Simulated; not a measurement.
Here is the system:

```
GaAs
1.0
    0.06322     2.87899     2.87899
    2.87899     0.06322     2.87899
    2.87899     2.87899     0.06322
Ga As
1 1
Direct
  0.00134   0.00134   0.00134
  0.24866   0.24866   0.24866
```

The numbers are results of r2SCAN with spin-orbit coupling, rigid bands (plane waves, PAW), not measurements. Condition of this run: uniaxial stress along [111] of -3.6 GPa (compression positive) (the target of the relaxation). How the cell was made: cell and atoms relaxed with PBEsol, then loaded as said.

### Question
What conductivity effective mass do dilute electrons have at 300 K, with the conductivity averaged over directions?

### Answer
0.051 mₑ.

### Question
Predict the dilute holes' conductivity mass (n e² τ/σ) at 300 K, with σ averaged over directions. Is it larger along [111] or across it?

### Answer
0.27 mₑ from the averaged conductivity. The mass is much larger along [111] than across it.

### Question
And the band gap?

### Answer
0.62 eV at this level; semilocal functionals usually fall short of the measured gap.

Rigid bands, one relaxation time for all states, no polarons. Geometry: cell and atoms relaxed with PBEsol.
